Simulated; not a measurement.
The structure below was relaxed with plane-wave PAW DFT at the PBEsol level (unnamed code 420 eV), no SOC, earlier PAW set.

Space group I-42d (No. 122); a = 7.215 Å, b = 7.215 Å, c = 7.422 Å, α = 90.00°, β = 90.00°, γ = 90.00°

```csv
atom,site,symmetry,x,y,z
Cu,4a,-4..,0.0000,0.0000,0.0000
Ga,4b,-4..,0.0000,0.0000,0.5000
Br,8d,.2.,0.1840,0.2500,0.1250
```

Problem. Write out a cell with all atoms.

Solution. 
```cif
data_Br8Cu4Ga4
_chemical_formula_sum 'Cu4 Ga4 Br8'
_space_group_name_H-M_alt 'P 1'
_space_group_IT_number 1
_cell_length_a 7.21484
_cell_length_b 7.21484
_cell_length_c 7.42175
_cell_angle_alpha 90.000
_cell_angle_beta 90.000
_cell_angle_gamma 90.000
loop_
_space_group_symop_operation_xyz
  'x, y, z'
loop_
_atom_site_label
_atom_site_type_symbol
_atom_site_fract_x
_atom_site_fract_y
_atom_site_fract_z
_atom_site_occupancy
Cu1 Cu 0.00000 0.00000 0.00000 1
Cu2 Cu 0.00000 0.50000 0.25000 1
Ga1 Ga 0.00000 0.00000 0.50000 1
Ga2 Ga 0.50000 0.00000 0.25000 1
Br1 Br 0.18403 0.25000 0.12500 1
Br2 Br 0.31597 0.25000 0.62500 1
Br3 Br 0.75000 0.18403 0.87500 1
Br4 Br 0.75000 0.31597 0.37500 1
Cu3 Cu 0.50000 0.50000 0.50000 1
Cu4 Cu 0.50000 0.00000 0.75000 1
Ga3 Ga 0.50000 0.50000 0.00000 1
Ga4 Ga 0.00000 0.50000 0.75000 1
Br5 Br 0.68403 0.75000 0.62500 1
Br6 Br 0.81597 0.75000 0.12500 1
Br7 Br 0.25000 0.68403 0.37500 1
Br8 Br 0.25000 0.81597 0.87500 1
```
This is the conventional cell.

No phonon test of stability was made. No Hubbard U is applied. The final runs are not spin-polarised. The cell was made from GaCuSe2 by this change: Se → Br; the result is a hypothetical phase, not in the database extracts checked. GaCuBr2 changed shape or symmetry markedly on relaxing and may have left the parent's structure type.
